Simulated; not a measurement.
We consider fluorite HfO₂ (high-temperature phase), described by PBEsol (plane waves, PAW).

Numerical settings: plane-wave cutoff 520 eV, 8×8×8 k mesh, scalar-relativistic PAW data made under PBE.

Computed at the level's own relaxed cell.

```yaml
crystal:
  lattice:
    - [0.00000, 2.52175, 2.52175]
    - [2.52175, 0.00000, 2.52175]
    - [2.52175, 2.52175, 0.00000]
  atoms:
    - { symbol: Hf, position: [0.00000, 0.00000, 0.00000] }
    - { symbol: O, position: [0.25000, 0.25000, 0.25000] }
    - { symbol: O, position: [0.75000, 0.75000, 0.75000] }
```

Give the elastic tensor (Voigt notation, GPa, ions relaxed, in the Cartesian axes of the cell as printed).


```
  577.4   109.0   109.0     0.0     0.0     0.0
  109.0   577.4   109.0     0.0     0.0     0.0
  109.0   109.0   577.4     0.0     0.0     0.0
    0.0     0.0     0.0    70.1     0.0     0.0
    0.0     0.0     0.0     0.0    70.1     0.0
    0.0     0.0     0.0     0.0     0.0    70.1
```

Note: symmetry holds this phase in the static calculation, where it need not be a minimum; held by symmetry at 0 K, a high-temperature phase can be a saddle point.

Spin–orbit coupling is not included.

The computed numbers hold no vibrational or temperature effects.
